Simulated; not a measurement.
Start of a relaxation of (GaAs)2/(InP)2 wurtzite (10-10) superlattice on InP (GaAs and InP held in this type, which need not be the stable form):

```xyz
16
Lattice="4.2077 0.0000 0.0000 0.0000 6.9016 0.0000 0.0000 0.0000 14.1350" Properties=species:S:1:pos:R:3 pbc="T T T"
Ga     0.0000     0.0000     0.0000
As     0.0000     2.5950     0.0000
Ga     2.1038     3.4508     1.1416
As     2.1038     6.0458     1.1416
Ga     2.1038     0.0000     3.4247
As     2.1038     2.5950     3.4247
Ga     0.0000     3.4508     4.5663
As     0.0000     6.0458     4.5663
In     0.0000     0.0000     6.9222
P      0.0000     2.5950     6.9222
In     2.1038     3.4508     8.1364
P      2.1038     6.0458     8.1364
In     2.1038     0.0000    10.5649
P      2.1038     2.5950    10.5649
In     0.0000     3.4508    11.7792
P      0.0000     6.0458    11.7792
```

Calculation: PBE (plane waves to 420 eV, PAW). No spin–orbit coupling. Its k-point mesh 7×5×2, Fermi–Dirac width 0.01 eV.

Held fixed: cell quantities a, b, angles; free forces relaxed under 0.02 eV/Å.

**Question.** What does it relax into, and how much energy is released?

**Answer.** The energy falls by 0.326 eV, and the end has space group Pmc2_1, which the start had and the run cannot lower.

```xyz
16
Lattice="4.2077 0.0000 0.0000 0.0000 6.9016 0.0000 0.0000 0.0000 14.1583" Properties=species:S:1:pos:R:3 pbc="T T T"
Ga     0.0000    -0.0483    -0.0452
As     0.0000     2.4999     0.0864
Ga     2.1039     3.3926     1.1838
As     2.1039     5.9579     1.0571
Ga     2.1039    -0.0581     3.3900
As     2.1039     2.5071     3.5167
Ga     0.0000     3.4025     4.6191
As     0.0000     5.9507     4.4875
In     0.0000     0.0636     6.9607
P      0.0000     2.6652     6.8904
In     2.1039     3.5324     8.1121
P      2.1039     6.1197     8.1914
In     2.1039     0.0816    10.6201
P      2.1039     2.6689    10.5407
In     0.0000     3.5143    11.7714
P      0.0000     6.1160    11.8417
```
